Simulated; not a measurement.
A computed series for PtAs2: response to strain

Start from PtAs₂ (space group Pa-3, No. 205).

```
CELL_PARAMETERS angstrom
      5.98046     0.00000     0.00000
      0.00000     5.98046     0.00000
      0.00000     0.00000     5.98046
ATOMIC_POSITIONS crystal
  As 0.38301 0.38301 0.38301
  As 0.61699 0.61699 0.61699
  As 0.11699 0.61699 0.88301
  As 0.88301 0.38301 0.11699
  As 0.88301 0.11699 0.61699
  As 0.11699 0.88301 0.38301
  As 0.61699 0.88301 0.11699
  As 0.38301 0.11699 0.88301
  Pt 0.00000 0.00000 0.00000
  Pt 0.50000 0.00000 0.50000
  Pt 0.50000 0.50000 0.00000
  Pt 0.00000 0.50000 0.50000
```

Cartesian axes are those of the cell as printed.

Strains are applied to the cell and any free atomic positions relax; under biaxial strain the out-of-plane vector relaxes too.

Computed with PBEsol (plane waves to 420 eV, PAW, no SOC).

Notes on the quantities. energy relative to the base: free energy F; pressure: mean of the normal stresses, compression positive.

| change | band gap | energy relative to the base | pressure | smallest direct gap | gap character |
|---|---|---|---|---|---|
| base | 0.27 eV | 0 meV/atom | -0.01 GPa | 1.00 eV | – |
| biaxial strain −1.14 %, plane normal [111], relaxed out of plane | 0.21 eV | +4.1 meV/atom | 2.17 GPa | 0.96 eV | indirect, F–Γ (33 % along) → T |
| biaxial strain +1.46 %, plane normal [111], relaxed out of plane | zero | +6.1 meV/atom | -2.4 GPa | – | – |
| uniaxial strain ε_yy = −5.27 % | [?] | +56 meV/atom | [?] | 0.63 eV | indirect, Γ–X (50 % along) → R |
| uniaxial strain ε_zz = −0.14 % | 0.28 eV | 0.0 meV/atom | 0.21 GPa | 1.01 eV | indirect, k = (0, 0.400, 0.400) in the run's primitive reciprocal basis → R |

Task: Complete the table.

Result: 
- uniaxial strain ε_yy = −5.27 %, band gap: 0.31 eV
- uniaxial strain ε_yy = −5.27 %, pressure: 9.88 GPa

Spin-orbit coupling, missing from the scalar runs, can matter with Pt. No phonon test of stability was made. The final runs are not spin-polarised. A zero or small gap of PtAs2 can be the functional's error rather than a property of the material. Labels are those of the standard path for the cell's own space group.

The program is a first-principles code.
